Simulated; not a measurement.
Model: MgO(100), 3x3 primitive surface cells, 3 layers, lowest layer fixed; cell 8.9 x 8.9 Å; about 4 Å thick over the host's atoms, 18 atoms held. These are PBE-D3(BJ) (plane waves to 420 eV, PAW) values and carry that method's errors. Sampling: 1x1x1 k points. The slab states were run without spin polarisation. Results hold for this slab, coverage and mesh. All energies are electronic energies at 0 K, without vibrations. Each state was relaxed from one prepared geometry.

One SiH4 a cell is brought to MgO(100). Relaxed result near the molecule:

```
atom    x (Å)   y (Å)  z (Å)
------  -----  ------  -----
Mg(0)   0.000  -0.013  5.233
O(1)    1.491   1.480  5.289
Mg(6)   0.000   2.972  5.234
O(7)    1.490   4.455  5.280
O(13)   1.490  -1.496  5.281
Mg(18)  2.986  -0.015  5.242
Mg(24)  2.987   2.974  5.243
Si(a0)  1.964   1.499  8.143
H(a1)   2.633   2.722  7.609
H(a2)   0.489   1.526  7.927
H(a3)   2.583   0.240  7.630
H(a4)   2.208   1.509  9.622
```

Task: What is the adsorption energy against the free SiH4 and the slab before, and how much of it is dispersion?

Result: -0.42 eV (negative: bound); the D3 term gives -0.38 eV of it. Its closest contacts to the rest of the cell: H(a1)...Mg(24) 2.41 Å, H(a3)...Mg(18) 2.43 Å, H(a2)...O(1) 2.82 Å.
